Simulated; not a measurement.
The starting structures come from a database of crystals and need not be the phases stable at ambient conditions.

 Where the default PAW files enter, the runs use the earlier of the program's two default sets.

Data:

```yaml
crystal:
  lattice:
    - [4.61119, 0.00000, 0.00000]
    - [2.30559, 3.99341, 0.00000]
    - [2.30560, 1.33114, 7.50661]
  atoms:
    - { symbol: Mg, position: [0.50082, 0.50082, 0.49754] }
    - { symbol: Cd, position: [0.99949, 0.99949, 0.00152] }
    - { symbol: Te, position: [0.87338, 0.87338, 0.37985] }
    - { symbol: Te, position: [0.37629, 0.37629, 0.87113] }
```

Space group of this cell: R3m. The cell is taken as given; by PBEsol its mean pressure is -0.9 GPa.

The numbers are results of PBEsol (plane waves, PAW), not measurements.

The current runs along the normal of the first two printed vectors; no spin-orbit coupling. Scaled by the factor s: all lengths (ions clamped). Meshes 8×8×8 and 12×12 across the current in all rows.

```
s     mean pressure (GPa)  slowest mid-gap decay constant κ (1/Å)
----  -------------------  --------------------------------------
0.98                  1.5                                   0.105
1.00                 -0.9                                   0.095
1.02                 -2.7                                       ?
```

Question: Take the slope of the slowest mid-gap decay constant κ against ln s from the two given rows, extrapolate to s = 1.02, and say what the run there gives.

Answer: Slope = (0.105 − 0.095) / ln 0.98 = -0.495 1/Å. The line gives 0.095 + (-0.495) × ln 1.02 = 0.085 1/Å. The run gives 0.084 1/Å, which agrees with the line within the rounding of the rows.
